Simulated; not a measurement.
An unnamed-code run: Ti with a change (strain tensor (xx, yy, zz, yz, xz, xy) = (−0.49, −0.38, −2.41, −0.35, −0.35, +0.35) %); plane-wave PAW DFT at the PBE level (unnamed code, 420 eV), without spin-orbit coupling, earlier PAW set.

Input:

Unnamed-code input:
```yaml
crystal:
  lattice:
    - [2.9250938568, 0.0102882409, -0.0102882409]
    - [-1.4536370505, 2.5308617153, -0.0036384736]
    - [-0.0162885243, -0.0160558311, 4.5417059598]
  atoms:
    - { symbol: Ti, position: [0.3333333333, 0.6666666667, 0.75] }
    - { symbol: Ti, position: [0.6666666667, 0.3333333333, 0.25] }
basis: { ecutwfc: 420, ecutrho_ratio: 4, xc_grid: 2, fft_grid_basis: typed }
kpoints: { mp_grid: { grid: [23, 23, 13] } }
hamiltonian:
  xc: pbe
  dispersion: none
  pseudopotentials: { paw: { folder: ./paw }, kind: paw }
scf: { occupations: { method: fermi_dirac, width: 0.1 }, convergence: { dr2_threshold: 0.0000000002 } }
relax: { f_tol: 0.005, max_steps: 50 }
output: { forces: true, stress: true }
checkpoint: { write: state.ck, write_every: 1000 }
```

Output:

```
Relaxation: its limit of steps is 50 (relax.max_steps)
WARN dft: RAYON_NUM_THREADS=2 ignored (pool sized by the plan → 2); use --threads N
Pseudopotentials: kind: paw
Pseudopotential: Ti, paw, valence charge 12
Functional definition: PBE
Crystal: 2 atoms, lattice volume = 33.689 Å³
Basis set: ecut = 420 eV, 635 PW (Γ), exchange–correlation on 40×40×64 points (8 copies of the dense FFT grid, shifted against one another)
Bands: 16, of which v1, the nominal top of the filled ones, is band 12 counted from 1 (11 counted from 0)
Symmetry: 2 space group operations
Space group: P-1 (ITA 2), of the structure as read, at distance tolerance 3.2e-5 Å
k-points: 3439 of 6877
Initial density: superposition of atomic densities (chi_scale 0.1, normalization cell)
Initial wavefunctions: pseudopotential atomic-orbital guess
Eigensolver: davidson
Functional: x = pbe(κ = 0.804, μ = 0.2195149727645171), c = pbe(β = 0.06672455060314922)
SCF iter   1: F=—  HF=-4999.734810 eV  |F-HF|=—  |Δ(HF+E_count)|=         —  Δρ=5.86e-2  dr2=1.20e0  ethr=3.10e-3  ⟨swp⟩=3.3  Hψ=214296  notcnv=0
all-band conjugate gradients solve this SCF's bands
preconditioner: auto → none
SCF iter   2: F=—  HF=-4999.449898 eV  |F-HF|=—  |Δ(HF+E_count)|=   2.85e-1  Δρ=2.98e-2  dr2=3.27e-1  ethr=3.10e-3  ⟨swp⟩=2.5  Hψ=105895  notcnv=0
SCF iter   3: F=—  HF=-4999.355194 eV  |F-HF|=—  |Δ(HF+E_count)|=   9.47e-2  Δρ=1.81e-3  dr2=7.12e-4  ethr=1.36e-3  ⟨swp⟩=4.3  Hψ=376133  notcnv=0  defer=3
automatic band count: the SCF goes on with 20 bands, as 16 were too few: the levels above may hold too much charge
SCF iter   4: F=—  HF=-4999.355281 eV  |F-HF|=—  |Δ(HF+E_count)|=   8.76e-5  Δρ=1.67e-4  dr2=4.73e-6  ethr=2.97e-6  ⟨swp⟩=2.0  Hψ=144773  notcnv=0  defer=3
SCF iter   5: F=—  HF=-4999.355275 eV  |F-HF|=—  |Δ(HF+E_count)|=   6.64e-6  Δρ=4.07e-5  dr2=4.68e-7  ethr=1.97e-8  ⟨swp⟩=2.2  Hψ=89220  notcnv=0  defer=3
SCF iter   6: F=—  HF=-4999.355275 eV  |F-HF|=—  |Δ(HF+E_count)|=   2.07e-7  Δρ=1.40e-5  dr2=1.80e-7  ethr=1.95e-9  ⟨swp⟩=2.2  Hψ=104832  notcnv=0  defer=3
SCF iter   7: F=—  HF=-4999.355275 eV  |F-HF|=—  |Δ(HF+E_count)|=   4.50e-8  Δρ=4.19e-6  dr2=1.70e-8  ethr=7.50e-10  ⟨swp⟩=2.0  Hψ=82163  notcnv=0  defer=3
SCF iter   8: F=—  HF=-4999.355275 eV  |F-HF|=—  |Δ(HF+E_count)|=   4.11e-9  Δρ=1.02e-6  dr2=3.26e-10  ethr=7.07e-11  ⟨swp⟩=2.0  Hψ=81247  notcnv=0  defer=3
SCF iter   9: F=-4999.355275 eV  HF=-4999.355275 eV  |F-HF|=1.82e-12  |Δ(HF+E_count)|=  1.46e-11  Δρ=1.90e-7  dr2=8.01e-12  ethr=1.00e-12  ⟨swp⟩=4.0  Hψ=181116  notcnv=0
SCF 1 converged in 9 iterations: F = -4999.355275 eV  dr2 = 8.01e-12
relax step   1: F+E_penalty+E_count = -4999.35527457 eV  Δ(F+E_penalty+E_count) = +0.000e0 eV  max|allowed force component| = 2.232e-2 eV/Å  Δτ_max = 0.0000 Å  (9 SCF iters, accepted)
density extrapolation: transplant  |δρ|_rms = 2.942e-2 e/Å³  SAD shift = 2.164e-2 e/Å³
Crystal: 2 atoms, lattice volume = 33.689 Å³
Bands: 20, of which v1, the nominal top of the filled ones, is band 12 counted from 1 (11 counted from 0)
Initial density: handed on by an earlier stage of this run
Initial wavefunctions: those handed on with the density
iter 1 solved again at ethr=2.44e-7 eV; its pass at ethr=3.10e-3 eV (dr2=5.85e-5 eV) is discarded
SCF iter   1: F=—  HF=-4999.355491 eV  |F-HF|=—  |Δ(HF+E_count)|=         —  Δρ=5.30e-4  dr2=6.21e-5  ethr=2.44e-7  ⟨swp⟩=2.0  Hψ=234955  notcnv=0  defer=634
preconditioner: auto → none
SCF iter   2: F=—  HF=-4999.355451 eV  |F-HF|=—  |Δ(HF+E_count)|=   3.98e-5  Δρ=1.92e-4  dr2=3.73e-6  ethr=2.44e-7  ⟨swp⟩=2.5  Hψ=101408  notcnv=0  defer=634
SCF iter   3: F=—  HF=-4999.355450 eV  |F-HF|=—  |Δ(HF+E_count)|=   1.36e-6  Δρ=7.10e-5  dr2=3.89e-7  ethr=1.56e-8  ⟨swp⟩=1.0  Hψ=68826  notcnv=0  defer=634
SCF iter   4: F=—  HF=-4999.355450 eV  |F-HF|=—  |Δ(HF+E_count)|=   3.65e-7  Δρ=9.21e-6  dr2=8.77e-8  ethr=1.62e-9  ⟨swp⟩=2.8  Hψ=104201  notcnv=0  defer=634
SCF iter   5: F=—  HF=-4999.355450 eV  |F-HF|=—  |Δ(HF+E_count)|=   2.05e-8  Δρ=4.00e-6  dr2=2.82e-9  ethr=3.65e-10  ⟨swp⟩=2.0  Hψ=81864  notcnv=0  defer=634
SCF iter   6: F=-4999.355450 eV  HF=-4999.355450 eV  |F-HF|=7.28e-12  |Δ(HF+E_count)|=  3.14e-10  Δρ=3.87e-7  dr2=1.54e-11  ethr=1.00e-12  ⟨swp⟩=3.0  Hψ=234500  notcnv=0
SCF 2 converged in 6 iterations: F = -4999.355450 eV  dr2 = 1.54e-11
relax step   2: F+E_penalty+E_count = -4999.35545045 eV  Δ(F+E_penalty+E_count) = -1.759e-4 eV  max|allowed force component| = 4.020e-3 eV/Å  Δτ_max = 0.0066 Å  (6 SCF iters, accepted)
SCF converged after 6 iterations
Free energy (F): -4999.355450 eV
Harris-Foulkes:  -4999.355450 eV  (|F-HF|=7.28e-12)
Internal energy: -4999.281897 eV  (E = F + TS)
E sigma→0 (E₀):  -4999.318674 eV
Entropy (-TS):   -0.073553 eV (-36.777 meV/atom)
Fermi energy:    13.762753 eV
--- Per-component energies (eV) ---
  E_band       = -304.672584
  E_kinetic    = 563.918679
  E_local      = -1713.236885  (includes V_loc(G=0)·N_el)
  E_nonlocal   = 121.173221
  E_hartree    = 681.719897
  E_xc         = -232.868768
  E_vxc        = -291.653857  (∫ρ·V_xc dr)
  E_paw        = -2084.627153  (= ΣΔE_a)
  E_vpaw       = -348.313384  (= ΣTr[D̂ρ^β])
  E_aug_tail   = -0.000160  (compensation charges beyond the density's cutoff)
  E_ewald      = -2335.360727
  E_smearing   = -0.073553  (= −TS)
  E_closure    = 0.000000  (closes the sum)
  Σ components = -4999.355450   (vs F -4999.355450, Δ=0.00e0)
  [band-id]    e_kinetic+e_local+e_nonlocal+2·e_hartree+e_vxc+e_vpaw+e_augmentation_tail = -304.672593   (vs E_band -304.672584, Δ=-9.15e-6)
--- Forces (eV/Å), atoms counted from 1 ---
  atom   1  Ti    -0.00402006     0.00050367    -0.00013449
  atom   2  Ti     0.00402006    -0.00050367     0.00013449
  max |Σ_I F_I| component: 0.00e0 eV/Å
--- Stress (GPa, compression-positive) ---
        3.180644      -0.227634       0.287779
       -0.227634       3.118865       0.281640
        0.287779       0.281640       5.549416
  P = ⅓ Tr σ = 3.9496 GPa (39.496 kbar)
  The stress holds the Pulay correction. Without it, at fixed plane waves, as pw.x and ABINIT print it: P = 3.9073 GPa
  The stress includes an estimate of the error left by incomplete SCF convergence (largest component -0.0000 GPa).
--- Band table ---
  band table: none
--- Relaxed structure (2 steps of the walk, 2 accepted, 0 SCFs on fresh bases) ---
  F+E_penalty+E_count = -4999.35545045 eV   max|allowed force component| = 4.020e-3 eV/Å
  atoms:
    - { symbol: Ti, position: [0.33132263900805964, 0.6670976503836916, 0.7499977268106709] }
    - { symbol: Ti, position: [0.6686773609919401, 0.3329023496163081, 0.2500022731893289] }
```

Stability against distortions was not tested. The final runs are not spin-polarised. The cell was made from Ti in the hcp (Mg type) structure (space group P6_3/mmc, No. 194) by this change: strain tensor (xx, yy, zz, yz, xz, xy) = (−0.49, −0.38, −2.41, −0.35, −0.35, +0.35) %.
